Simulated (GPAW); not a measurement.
Input and output of a self-consistent single point for Cu₂WSe₄ (P1, 7 atoms in the cell) (GPAW).

Level of theory: PBEsol, GPAW PAW datasets PBEsol (made by gpaw-setup) (plane waves; GPAW 25.7.0).

The change in words: atoms moved at random. Reference geometry:
```yaml
crystal:
  lattice:
    - [-2.72473, 2.72473, 5.49519]
    - [2.72473, -2.72473, 5.49519]
    - [2.72473, 2.72473, -5.49519]
  atoms:
    - { symbol: Cu, position: [0.00000, 0.50000, 0.50000] }
    - { symbol: Cu, position: [0.50000, 0.00000, 0.50000] }
    - { symbol: W, position: [0.00000, 0.00000, 0.00000] }
    - { symbol: Se, position: [0.88287, 0.36733, 0.00000] }
    - { symbol: Se, position: [0.63267, 0.63267, 0.51554] }
    - { symbol: Se, position: [0.36733, 0.88287, 0.00000] }
    - { symbol: Se, position: [0.11713, 0.11713, 0.48446] }
```

Reference input (self-consistent single point, DFT PBEsol, plane waves, GPAW PAW datasets PBEsol (made by gpaw-setup)): mode = pw; ecut = 800 eV; xc = PBEsol; kpts = 3 3 3; mesh shift (steps) = 0 0 0; occupations.name = fixed-uniform; nbands = -4; convergence.density = 1e-05 e/electron; convergence.bands = -2; symmetry.symmorphic = false; symmetry.tolerance = 0.0005; maxiter = 120. This run's input differs from it in these lines:

```diff
@@ -8,9 +8,9 @@
                     [2.724732, 2.724732, -5.495190]],
-              scaled_positions=[[0.000000, 0.500000, 0.500000],
-                                [0.500000, 0.000000, 0.500000],
-                                [0.000000, 0.000000, 0.000000],
-                                [0.882870, 0.367330, 0.000000],
-                                [0.632670, 0.632670, 0.515540],
-                                [0.367330, 0.882870, 0.000000],
-                                [0.117130, 0.117130, 0.484460]],
+              scaled_positions=[[-0.002645, 0.506041, 0.504256],
+                                [0.510025, 0.003461, 0.512514],
+                                [-0.001599, -0.003755, -0.007747],
+                                [0.878868, 0.360838, -0.011052],
+                                [0.642594, 0.628644, 0.520865],
+                                [0.365438, 0.885421, 0.004531],
+                                [0.107319, 0.119350, 0.476635]],
               pbc=True)
```

Output (repeated stretches shortened):

```
     iter     time        total  log10-change:
                         energy   eigst   dens
iter:   1 --:--:--   -41.837030   +0.42
iter:   2 --:--:--   -39.392237   -0.78  -1.26
iter:   3 --:--:--   -38.534697   -0.89  -1.32
iter:   4 --:--:--   -38.292825   -0.63  -1.37
iter:   5 --:--:--   -38.493293   -1.17  -1.57
iter:   6 --:--:--   -40.228884   -0.25  -1.81
iter:   7 --:--:--   -38.079319   -0.92  -1.53
iter:   8 --:--:--   -37.985635   -1.37  -2.01
iter:   9 --:--:--   -37.982162   -2.42  -2.15
iter:  10 --:--:--   -37.981416c  -2.79  -2.32
iter:  11 --:--:--   -37.980094c  -2.52  -2.45
iter:  12 --:--:--   -37.987006c  -2.53  -2.59
iter:  13 --:--:--   -37.986496c  -3.56  -2.65
iter:  14 --:--:--   -37.978124c  -2.54  -2.70
   [... 13 lines left out ...]
iter:  28 --:--:--   -37.976287c  -6.17  -4.78
iter:  29 --:--:--   -37.976287c  -6.32  -4.87
iter:  30 --:--:--   -37.976287c  -6.44  -4.91
iter:  31 --:--:--   -37.976287c  -6.79  -4.97
iter:  32 --:--:--   -37.976287c  -6.83  -5.16c
iter:  33 --:--:--   -37.976287c  -6.85  -5.20c
iter:  34 --:--:--   -37.976287c  -7.35  -5.33c
iter:  35 --:--:--   -37.976287c  -7.13  -5.43c
iter:  36 --:--:--   -37.976287c  -7.61c -5.61c
Converged after 36 iterations.

Dipole moment: (1.798771, 0.742404, -2.445185) |e|*Ang

Energy contributions relative to reference atoms: (reference = -792845.058574)

Kinetic:        +41.319969
Potential:      -44.823980
External:        +0.000000
XC:             -34.549042
Entropy (-ST):   +0.000000
Local:           +0.076766
SIC:             +0.000000
--------------------------
Free energy:    -37.976287
Extrapolated:   -37.976287

Showing only first 2 kpts
 Kpt  Band  Eigenvalues  Occupancy
  0    28      3.86166    2.00000
  0    29      3.92241    2.00000
  0    30      6.11750    0.00000
  0    31      6.54668    0.00000

  1    28      4.21280    2.00000
  1    29      4.41725    2.00000
  1    30      6.34569    0.00000
  1    31      6.84041    0.00000

Fermi level: 5.28274

Gap: 1.670 eV
Transition (v -> c):
   [... lines left out ...]
Direct gap: 1.870 eV
   [... lines left out ...]
  1 Cu   -0.14805   -0.66738   -0.41960
  2 W     1.18699    0.49721   -0.28450
  3 Se    0.95364   -0.31310    1.16859
  4 Se   -0.57922   -1.31143   -1.48888
  5 Se   -0.97539    0.98842    1.43941
  6 Se    0.22730    0.72191   -0.75275

Stress tensor:
    -0.036502     0.001162    -0.003022
     0.001162    -0.036941    -0.010439
    -0.003022    -0.010439    -0.037183
Stress (GPa, Voigt): [-5.8482 -5.9186 -5.9573 -1.6726 -0.4842  0.1862]
```

The run converged in 36 iterations. GPAW prints stress with tension positive. Against the reference run the free energy rises by 25.4 meV/atom, the pressure goes from 4.30 to 5.91 GPa, the largest force goes from 1.139 to 2.067 eV/Å and the gap on the mesh hardly changes (1.667 to 1.670 eV).

The starting cell comes from a database of computed structures (which also holds hypothetical and non-ambient phases and stackings), without a prior relaxation at this level. Its lattice was rescaled by a random factor within 2.5 % of one. For this run, on top of that: atoms moved at random. Spin-orbit coupling is off. With a pressure of about 6 GPa the cell is away from its equilibrium volume at this level. Forces in this geometry exceed 1 eV/Å.

Cost on one core of a shared machine: roughly 5 min.
